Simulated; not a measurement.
**TiB2, response to strain**

The parent structure is TiB₂ (space group P6/mmm, No. 191; a = 3.032 Å, c = 3.224 Å; relaxed with 0.1 eV smearing). Axes: x lies along a and z along c of the hexagonal cell.

Strains are applied to the cell and any free atomic positions relax; under biaxial strain the out-of-plane vector relaxes too; under stress the whole cell relaxes.

The values are results of PBE, no spin-orbit coupling, earlier PAW set, not measurements.

Notes on the quantities. pressure: mean of the normal stresses, compression positive.

```tsv
case	volume per atom	pressure	space group
base	8.56 Å³	0.0 GPa	P6/mmm (No. 191)
biaxial strain −4.64 %, plane normal [001], relaxed out of plane	[?]	[?]	P6/mmm (No. 191)
biaxial strain −2.21 %, plane normal [001], relaxed out of plane	8.27 Å³	10.8 GPa	P6/mmm (No. 191)
biaxial strain +2.07 %, plane normal [001], relaxed out of plane	8.83 Å³	-8.6 GPa	P6/mmm (No. 191)
biaxial strain +3.86 %, plane normal [001], relaxed out of plane	9.08 Å³	-14.9 GPa	P6/mmm (No. 191)
isotropic strain +3.48 %	9.48 Å³	-21.5 GPa	P6/mmm (No. 191)
uniaxial strain ε_yy = +2.41 %	8.76 Å³	-6.1 GPa	Cmmm (No. 65)
tensor shear ε_yz = −0.99 %	8.56 Å³	0.1 GPa	C2/m (No. 12)
tensor shear ε_yz = +0.79 %	8.56 Å³	0.1 GPa	C2/m (No. 12)
uniaxial stress, 0.5 GPa compression along z	8.55 Å³	–	P6/mmm (No. 191)
```

**Question.** Some entries are withheld; estimate them.

**Answer.** 
- biaxial strain −4.64 %, plane normal [001], relaxed out of plane, volume per atom: 7.95 Å³
- biaxial strain −4.64 %, plane normal [001], relaxed out of plane, pressure: 24.9 GPa

Beyond what the load breaks, stability against distortions was not tested. The final runs are not spin-polarised.
